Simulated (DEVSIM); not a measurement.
Device: Schottky contact on n-type GaP, at 300 K.

| layer (left to right) | material | thickness (μm) | Nd (cm⁻³) | τn (s) | τp (s) |
|---|---|---|---|---|---|
| 1 | GaP | 1.20 | 3e17 | 6.8e-7 | 6.8e-7 |
| 2 | GaP | 2.00 | 9e17 | 6.8e-7 | 6.8e-7 |

Left contact: Schottky, work function 4.89 eV, emission velocity 2.8e6 cm/s. Right contact: ohmic. Voltage is applied to the left contact. Recombination: SRH at mid-gap, radiative. Mobility is μmin + (μ − μmin)/(1 + (N/Nref)^α).

This is a model device: material constants are rounded textbook-type values typed into the input, and sizes, dopings and lifetimes were drawn at random. Values at 300 K.

```tsv
parameter	GaP
gap (eV)	2.26
affinity (eV)	3.8
permittivity	11.1
Nc (cm⁻³)	1.8e19
Nv (cm⁻³)	1.9e19
μn (cm²/Vs)	250
μp (cm²/Vs)	150
μn,min	10
μp,min	10
Nref,n	4.4e18
Nref,p	1e18
αn	0.8
αp	0.85
B (cm³/s)	1e-13
```

DEVSIM, 1D drift-diffusion, Boltzmann statistics, complete ionisation; no tunnelling, impact ionisation, image-force lowering or self-heating. Metal contacts follow the ideal Schottky-Mott rule: no Fermi-level pinning, no interface dipoles.

### Question
Give the small-signal capacitance in reverse bias (quasi-static).

### Answer

```json
[
 {"V (V)": "-0.04", "C (nF/cm²)": "154"},
 {"V (V)": "-0.1", "C (nF/cm²)": "149"},
 {"V (V)": "-0.2", "C (nF/cm²)": "143"},
 {"V (V)": "-0.3", "C (nF/cm²)": "137"},
 {"V (V)": "-0.4", "C (nF/cm²)": "132"},
 {"V (V)": "-0.6", "C (nF/cm²)": "123"},
 {"V (V)": "-0.8", "C (nF/cm²)": "116"},
 {"V (V)": "-1", "C (nF/cm²)": "110"},
 {"V (V)": "-1.3", "C (nF/cm²)": "102"},
 {"V (V)": "-1.6", "C (nF/cm²)": "96.1"},
 {"V (V)": "-2", "C (nF/cm²)": "89.4"}
]
```
